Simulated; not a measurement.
H on the 1x1 (0001) surface of TiB2 (cut with top plane 2 B), one in a 1x1 cell, energies for each (8.0 Å²). Energies are against ½ H2(g), without zero-point or thermal terms; each row is named by its start.

All values below come from PBE (plane waves to 420 eV, PAW).

Set-up: 12 atoms, 9.5 Å thick at the start under the adsorbate (thin: gaps and levels are the slab's own); mesh 10x10x1; 0.1 eV smearing; dipole correction on; 5 atoms held, the rest relaxed; each run with such symmetry as its start has; no spin, no spin-orbit, no U, no dispersion correction.

A negative adsorption energy means that the adsorbate is more stable on the surface than in its reference. Heights count from the host atoms within 0.3 Å of the top one.

| starting site | E_ads (eV) | height (Å) | nearest host atom (Å) | bonded to | Δ work function (eV) | lateral drift (Å) |
|---|---|---|---|---|---|---|
| top B | -0.64 | 1.32 | B 1.23 | B | -1.42 | 0.0 |
| over Ti at depth 1.5 Å | ? | 0.47 | B 1.81 | Ti | -1.32 | 0.0 |
| hollow beside B | -0.64 | 1.32 | B 1.23 | B | -1.40 | 0.9 |

Problem. Some entries are withheld; supply them.

Solution. 
- over Ti at depth 1.5 Å, E_ads (eV): 1.01
